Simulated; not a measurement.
Starting geometry of a relaxation of a model of amorphous Si$_{48}$O$_{48}$, as a machine-learned potential (CHGNet) left it. It is a model cell: composition and starting density were chosen by hand, and all elements were melted together. Formal charges leave 96 electrons over.

```
OSi
1.0
   11.74819     0.00000     0.00000
    0.00000    11.74819     0.00000
    0.00000     0.00000    11.74819
Si O
48 48
Direct
  0.08884   0.73569   0.45070
  0.89114   0.76776   0.48323
  0.98152   0.65342   0.05104
  0.21377   0.29682   0.56577
  0.61805   0.52140   0.53650
  0.79811   0.22488   0.54871
  0.01560   0.27315   0.38600
  0.47976   0.42690   0.63076
  0.20988   0.52895   0.67824
  0.43897   0.40013   0.81831
  0.46284   0.81331   0.30620
  0.42244   0.96858   0.96722
  0.06789   0.91618   0.37880
  0.76304   0.08464   0.12736
  0.69363   0.48784   0.24963
  0.96009   0.36340   0.85776
  0.25775   0.97148   0.35580
  0.81855   0.74660   0.68180
  0.42844   0.91142   0.52661
  0.29822   0.81317   0.93181
  0.66549   0.37132   0.90840
  0.53097   0.05763   0.72614
  0.77855   0.41563   0.59046
  0.60839   0.28799   0.08406
  0.88605   0.44609   0.35995
  0.83930   0.00143   0.89666
  0.80325   0.45434   0.78824
  0.79242   0.74232   0.88250
  0.01752   0.73162   0.64559
  0.58491   0.84570   0.15070
  0.39065   0.72408   0.68891
  0.21325   0.43837   0.16986
  0.73572   0.05689   0.73545
  0.19795   0.19042   0.21644
  0.14482   0.18672   0.79722
  0.76756   0.89390   0.19976
  0.86306   0.92882   0.36762
  0.06655   0.53188   0.83604
  0.21581   0.11987   0.03126
  0.09165   0.93205   0.81607
  0.96347   0.39725   0.05856
  0.53384   0.55534   0.35997
  0.61918   0.66734   0.06479
  0.81286   0.11361   0.36472
  0.35369   0.63265   0.05718
  0.46249   0.25409   0.55301
  0.08006   0.62010   0.28842
  0.63773   0.69739   0.62254
  0.50472   0.95655   0.63201
  0.18221   0.52299   0.27789
  0.20930   0.20790   0.91931
  0.82260   0.16102   0.23505
  0.91526   0.53162   0.07244
  0.52748   0.93158   0.04682
  0.46716   0.02665   0.84517
  0.51424   0.87608   0.42214
  0.83866   0.08685   0.00836
  0.26841   0.09720   0.29341
  0.64372   0.15156   0.10239
  0.97216   0.97272   0.87189
  0.30205   0.50479   0.08707
  0.07953   0.60308   0.70097
  0.01964   0.24380   0.80154
  0.71192   0.16334   0.45207
  0.49216   0.61294   0.04805
  0.34727   0.06898   0.03062
  0.69661   0.58680   0.14906
  0.78218   0.87614   0.92453
  0.17097   0.87851   0.91722
  0.26248   0.31644   0.21906
  0.33383   0.87129   0.28893
  0.19926   0.48292   0.81153
  0.68138   0.68000   0.94028
  0.54682   0.45269   0.88989
  0.87471   0.47417   0.49630
  0.14784   0.04998   0.76519
  0.36320   0.79865   0.57501
  0.31553   0.61123   0.65565
  0.06466   0.62695   0.93700
  0.06468   0.68105   0.16142
  0.66431   0.36382   0.18971
  0.32515   0.99361   0.48021
  0.45988   0.67457   0.33142
  0.46551   0.16459   0.66446
  0.20424   0.43694   0.57757
  0.06891   0.20846   0.27570
  0.32708   0.25193   0.50087
  0.10102   0.26240   0.49572
  0.81487   0.15317   0.66400
  0.52554   0.70654   0.71207
  0.09989   0.40527   0.09596
  0.07924   0.83736   0.71591
  0.33148   0.78025   0.79943
  0.21731   0.24400   0.69372
  0.91293   0.18620   0.45150
  0.96394   0.54661   0.30794
```

Method: PBE, scalar-relativistic without spin-orbit coupling (plane waves to 420 eV, PAW). Sampling: the zone centre alone; Fermi-Dirac width 0.02 eV; no spin polarisation. The cell may change its shape at fixed volume.

Cut-offs for bonds: Si-Si 2.60 Å, Si-O 2.02 Å, O-O 1.58 Å. Two cations that share two anions don't count as bonded, nor two that share one unless they lie closer than Si-Si 2.38 Å.

Q: What does the relaxation do?

A: The energy falls by 150 meV/atom in 54 steps, and the largest force component goes from 1.86 to 0.027 eV/Å. The run converged. Stress components of up to 0.4 GPa stay. Mean coordination at one set of cut-offs (Si counts both Si and O neighbours): Si 3.58 to 3.85, O 2.04 to 2.02. A later run seeded with moments lost them.

Q: Which 12 atoms move most, and how (Å, apart from the cell's own change and a common shift)?

A: 
```json
[
 {"atom": "Si10", "dx": "-0.40", "dy": "-0.89", "dz": "2.39"},
 {"atom": "Si42", "dx": "0.73", "dy": "-2.04", "dz": "0.76"},
 {"atom": "O74", "dx": "-1.60", "dy": "-0.10", "dz": "0.88"},
 {"atom": "Si21", "dx": "-1.34", "dy": "0.84", "dz": "0.08"},
 {"atom": "O83", "dx": "-1.11", "dy": "0.44", "dz": "-1.04"},
 {"atom": "Si8", "dx": "1.00", "dy": "-0.49", "dz": "1.10"},
 {"atom": "Si2", "dx": "-0.73", "dy": "0.55", "dz": "-0.76"},
 {"atom": "O89", "dx": "0.12", "dy": "-0.91", "dz": "-0.64"},
 {"atom": "Si37", "dx": "0.91", "dy": "0.58", "dz": "0.22"},
 {"atom": "Si39", "dx": "0.73", "dy": "0.74", "dz": "-0.19"},
 {"atom": "O84", "dx": "0.80", "dy": "-0.35", "dz": "-0.58"},
 {"atom": "Si33", "dx": "0.37", "dy": "-0.89", "dz": "-0.40"}
]
```
